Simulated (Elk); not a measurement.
## Elk run on TiCo (Pm-3m, 2 atoms in the cell): self-consistent single point

Method: PBE, all-electron FP-LAPW, Elk's shipped species files, APW+lo basis with extra local orbitals (Elk).

The input file:

```
tasks
  0

xctype
  20

spinpol
  .true.

reducebf
  0.7

tforce
  .true.

rgkmax
  7.5

gmaxvr
  18.0

lmaxapw
  10

lmaxo
  8

nxlo
  2

lorbcnd
  .true.

lradstp
  2

nrmtscf
  2.0

rmtscf
  0.95

lmaxi
  4

nempty
  10

stype
  0

swidth
  0.00367493

maxscl
  100

avec
    5.5842427435    0.0000000000    0.0000000000
    0.0000000000    5.5842427435    0.0000000000
    0.0000000000    0.0000000000    5.5842427435

sppath
  './'

atoms
  2
  'Ti.in'
  1
  0.0000000000  0.0000000000  0.0000000000    0.0 0.0 -1.0
  'Co.in'
  1
  0.5000000000  0.5000000000  0.5000000000    0.0 0.0 -3.0

ngridk
  8 8 8
```

Log, with long lists cut:

```
│ Elk code version 10.2.4 │

All units are atomic (Hartree, Bohr, etc.)

│ Ground-state run starting from atomic densities │

Lattice vectors :
   5.584242743       0.000000000       0.000000000
   0.000000000       5.584242743       0.000000000
   0.000000000       0.000000000       5.584242743

Unit cell volume      :    174.1377247
Brillouin zone volume :    1.424448458

Muffin-tin inner radius fraction :   0.1000000000E-01

Nuclei treated as point charges

Species :    1 (Ti)
 parameters loaded from : Ti.in
 name : titanium
 nuclear charge    :   -22.00000000
 electronic charge :    22.00000000
 atomic mass :    87256.20310
 muffin-tin radius :    2.280000000
 number of radial points in muffin-tin :    999
 atomic positions (lattice), magnetic fields (Cartesian) :
   1 :   0.00000000  0.00000000  0.00000000    0.00000000  0.00000000 -1.00000000

Species :    2 (Co)
 parameters loaded from : Co.in
 name : cobalt
 nuclear charge    :   -27.00000000
 electronic charge :    27.00000000
 atomic mass :    107428.6517
 muffin-tin radius :    2.280000000
 number of radial points in muffin-tin :    999
 atomic positions (lattice), magnetic fields (Cartesian) :
   1 :   0.50000000  0.50000000  0.50000000    0.00000000  0.00000000 -3.00000000

Total number of atoms per unit cell :    2

Spin treatment :
 spin-polarised
 global magnetic field (Cartesian) :    0.000000000       0.000000000       0.000000000
 collinear magnetisation in z-direction

Number of Bravais lattice symmetries :   48
Number of crystal symmetries         :   48
Crystal has inversion symmetry
Real symmetric eigensolver will be used

k-point grid :      8     8     8
k-point offset :    0.000000000       0.000000000       0.000000000
k-point set is reduced with full crystal symmetry group
Total number of k-points :       35

Muffin-tin radius times maximum |G+k| :    7.500000000
 using average radius
   [... lines left out ...]
 potential will be trimmed for |G| > 2 gkmax
Constant for pseudocharge density :   10
Radial integration step length :    2

G-vector grid sizes :     32    32    32
Number of G-vectors :    17071

Maximum angular momentum used for
 APW functions                      :   10
 outer part of muffin-tin           :    8
 inner part of muffin-tin           :    4

Total nuclear charge    :   -49.00000000
Total core charge       :    22.00000000
Total valence charge    :    27.00000000
Total excess charge     :    0.000000000
Total electronic charge :    49.00000000

Effective Wigner radius, rₛ :   0.9466789609

Number of empty states         :   20
Total number of valence states :   68
Total number of core states    :   22

Conduction state local-orbitals added automatically
Total number of local-orbitals :  224

Exchange-correlation functional :     20     0     0
 Perdew-Burke-Ernzerhof, Phys. Rev. Lett. 77, 3865 (1996)
 gradient requirement :    1
 generalised gradient approximation (GGA)

Smearing type :    0
 Gaussian
Smearing width :   0.3674930000E-02
Effective electronic temperature (K) :    1160.451112

Mixing type :    3
 Broyden mixing, J. Phys. A: Math. Gen. 17, L317 (1984)

Kohn-Sham potential initialised from atomic data
│ Self-consistent loop started │
│ Loop number : 1 │
 total energy                :     -2253.55935452
 total moment                :    1.239291890
│ Loop number : 2 │
 total energy                :     -2252.88508853
 total moment                :    1.267346296
RMS change in Kohn-Sham potential (target) :    5.737089698     (  0.1000000000E-05)
Absolute change in total energy (target)   :   0.6742659930     (  0.1000000000E-03)
│ Loop number : 3 │
 total energy                :     -2285.39131296
 total moment                :   0.5165131376
RMS change in Kohn-Sham potential (target) :    5.108608615     (  0.1000000000E-05)
Absolute change in total energy (target)   :    32.33765793     (  0.1000000000E-03)
│ Loop number : 4 │
 total energy                :     -2263.53703965
 total moment                :  -0.4941984482
RMS change in Kohn-Sham potential (target) :    2.491349004     (  0.1000000000E-05)
Absolute change in total energy (target)   :    13.76985882     (  0.1000000000E-03)
│ Loop number : 5 │
 total energy                :     -2234.12972546
   [... lines left out ...]
 total moment                :  -0.9097708835
RMS change in Kohn-Sham potential (target) :   0.5545156995E-05 (  0.1000000000E-05)
Absolute change in total energy (target)   :   0.1718526350E-03 (  0.1000000000E-03)
│ Loop number : 22 │
 total energy                :     -2247.35077397
 total moment                :  -0.9102501424
RMS change in Kohn-Sham potential (target) :   0.4877975603E-05 (  0.1000000000E-05)
Absolute change in total energy (target)   :   0.2796440731E-03 (  0.1000000000E-03)
│ Loop number : 23 │
 total energy                :     -2247.35064678
 total moment                :  -0.9103431664
RMS change in Kohn-Sham potential (target) :   0.2626153753E-05 (  0.1000000000E-05)
Absolute change in total energy (target)   :   0.5727983535E-04 (  0.1000000000E-03)
│ Loop number : 24 │
 total energy                :     -2247.35058180
 total moment                :  -0.9105618243
RMS change in Kohn-Sham potential (target) :   0.9446709026E-06 (  0.1000000000E-05)
Absolute change in total energy (target)   :   0.7929634512E-04 (  0.1000000000E-03)
Convergence targets achieved

│ Loop number : 25 │

Energies :
 Fermi                       :     0.368689405674
 sum of eigenvalues          :     -1298.88338589
 electron kinetic            :      2276.15574266
 core electron kinetic       :      2072.32618736
 Coulomb                     :     -4421.56058173
 Coulomb potential           :     -3442.80332337
 nuclear-nuclear             :     -312.908894084
 electron-nuclear            :     -4774.50005191
 Hartree                     :      665.848364268
 Madelung                    :     -2700.15892004
 xc potential                :     -132.209114585
 xc effective B-field        :    -0.266883828406E-01
 external B-field            :      0.00000000000
 exchange                    :     -99.7104370818
 correlation                 :     -2.23530150168
 total energy                :     -2247.35057765
 (external B-field energy excluded from total)

Density of states at Fermi energy :    56.85233416
 (states/Hartree/unit cell)

Estimated indirect band gap :   0.7720786585E-03
 from k-point     25 to k-point     19
Estimated direct band gap   :   0.2916375491E-02
 at k-point     25

Charges :
 core                        :    22.00000000
 valence                     :    27.00000000
 interstitial                :    2.744741211
 muffin-tins (core leakage)
  species :    1 (Ti)
   atom    1                 :    20.18572155     (  0.2308667035E-08)
  species :    2 (Co)
   atom    1                 :    26.06953723     (  0.8860913002E-03)
 total in muffin-tins        :    46.25525879
 total calculated charge     :    48.99908873
 total charge                :    49.00000000
 error                       :   0.9112742824E-03

Moments :
 interstitial                :   0.4900523932E-01
 muffin-tins
  species :    1 (Ti)
   atom    1                 :   0.1425075060E-01
  species :    2 (Co)
   atom    1                 :  -0.9739608739
 total in muffin-tins        :  -0.9597101234
 total moment                :  -0.9107048840

│ Self-consistent loop stopped │

Forces :
 species :    1 (Ti)
  atom :    1
   Hellmann-Feynman          :    -0.00000000    0.00000000    0.00000000
   IBS                       :     0.00000000   -0.00000000    0.00000000
   total force               :    -0.00000000   -0.00000000    0.00000000
   total magnitude           :     0.00000000
 species :    2 (Co)
  atom :    1
   Hellmann-Feynman          :     0.00000000    0.00000000    0.00000000
   IBS                       :     0.00000000    0.00000000    0.00000000
   total force               :     0.00000000    0.00000000    0.00000000
   total magnitude           :     0.00000000
```

The run converged in 25 iterations. The count includes the last loop, which Elk runs after its targets are met.

The starting cell comes from a database of computed structures (which also holds hypothetical and non-ambient phases and stackings), without a prior relaxation at this level. Its lattice was rescaled by a random factor within 2.5 % of one. With one magnetic atom in the cell only a parallel order is possible. Values depend on the basis (sphere radii, cutoffs, local orbitals), which need not be converged. The log's line on a gap gives a spacing of levels on this mesh, which the program prints for metals too.

Cost on one core of a shared machine: roughly 90 s.
